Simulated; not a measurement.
Consider the formation energy of GaAs (wurtzite, P6₃mc) from the elements. Reaction: Ga (Cmce) + As (R-3m) → GaAs (wurtzite). Negative: the products are lower in energy. The value is per atom of the solid.

GaAs (wurtzite, P6₃mc), 4 atoms in the cell; this is a cell whose start was taken from, or built on, an entry of a structure database, and that this text hasn't matched to a measured one, k-point mesh 12×12×6 on the run's own vectors.
```
GaAs
1.0
    3.99962     0.00000     0.00000
   -1.99981     3.46378     0.00000
    0.00000     0.00000     6.59801
Ga As
2 2
Direct
  0.33333   0.66667   0.00012
  0.66667   0.33333   0.50012
  0.33333   0.66667   0.37388
  0.66667   0.33333   0.87388
```

Ga (Cmce), 4 atoms in the cell, k-point mesh 16×16×14 on the run's own vectors. Conventional cell: a = 4.5119 Å, b = 7.6295 Å, c = 4.5072 Å, α = β = γ = 90.00°.

As (R-3m), 2 atoms in the cell, k-point mesh 12×12×12 on the run's own vectors. Conventional cell: a = b = 3.784 Å, c = 10.104 Å, α = β = 90.00°, γ = 120.00°.

Computed with an electronic-structure code (plane waves, PAW), the program's default PAW set, cutoff 500 eV. The structures are at rest with PBE+D3(BJ); other levels are single points on them. Neutral cells; Fermi-Dirac smearing of at most 0.10 eV in the solids, energies taken to zero width. The lattices are those relaxed with PBE+D3(BJ), so at other levels the solids can be strained, which adds to the spread. A dispersion term (D3(BJ), or D4 for r2SCAN) was computed beside these levels and is taken off wherever the name lacks it. Nuclei at rest; no vibrational terms.

Task: Predict the value from r2SCAN.

Result: -0.46 eV/atom, for Ga (Cmce) + As (R-3m) → GaAs (wurtzite).

Task: How does the value move with the functional?

Result: 
```
Method     value (eV/atom)  less r2SCAN
---------  ---------------  -----------
r2SCAN+D4            -0.44         0.02
```

The levels shown span 0.02 eV/atom, from r2SCAN (-0.46) to r2SCAN+D4 (-0.44).

The program is a code for electronic structure.
